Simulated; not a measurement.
Data:

End structure of monolayer GaSe under +6 % biaxial strain:

```
CELL_PARAMETERS angstrom
      4.04303     0.00000     0.00000
     -2.02152     3.50137     0.00000
      0.00000     0.00000    24.00000
ATOMIC_POSITIONS crystal
  Ga 0.33333 0.66667 0.55172
  Ga 0.33333 0.66667 0.44828
  Se 0.66667 0.33333 0.59618
  Se 0.66667 0.33333 0.40382
```

Slab: 4 atoms; k 6x6x1, smearing 0.025 eV, dipole-corrected; single point; on the structure that PBE left under its start's symmetry; no spin, no spin-orbit, no U.

**Question.** Predict the highest filled level below the top vacuum level from HSE06, at the PBE geometry.

**Answer.** 6.22 eV

**Question.** Estimate the gap of the slab on its k-mesh that HSE06, at the PBE geometry returns for this input.

**Answer.** 1.45 eV
